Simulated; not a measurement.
The starting structures come from a database of crystals and need not be the phases stable at ambient conditions.

By LDA and PBEsol, the system below comes out a metal.

Input:

```
CELL_PARAMETERS angstrom
      2.75138     0.00000     0.00000
      0.00000     4.46229     0.00000
      1.37569     0.00000     2.38276
ATOMIC_POSITIONS crystal
  Ir 0.66667 0.25000 0.66667
  Ir 0.33333 0.75000 0.33333
```

Space group of this cell: P6_3/mmc, hcp (Mg type). The cell is taken as given; by PBEsol its mean pressure is -12.5 GPa.

The current runs along the normal of the first two printed vectors, the (100) plane. All runs by the program, plane waves and PAW, without spin-orbit coupling; the base is PBEsol.

```
run                                                      mean pressure (GPa)  G/A, both spins (10¹⁵ S/m²)
-------------------------------------------------------  -------------------  ---------------------------
base                                                                   -12.5                         1.50
all lengths scaled by 0.98                                              10.2                          [?]
all lengths scaled by 1.02                                             -28.6                         1.45
lda in place of pbesol                                                 -17.9                         1.50
lengths across the current scaled by 0.98, ions clamped                  2.1                          [?]
lengths across the current scaled by 1.02, ions clamped                -23.7                         1.50
lengths along the current scaled by 0.97, ions clamped                  -1.7                          [?]
lengths along the current scaled by 1.03, ions clamped                 -20.8                         1.49
```

Task: What belongs in the gaps?

Result: 
- all lengths scaled by 0.98, G/A, both spins (10¹⁵ S/m²): 1.56
- lengths across the current scaled by 0.98, ions clamped, G/A, both spins (10¹⁵ S/m²): 1.54
- lengths along the current scaled by 0.97, ions clamped, G/A, both spins (10¹⁵ S/m²): 1.55
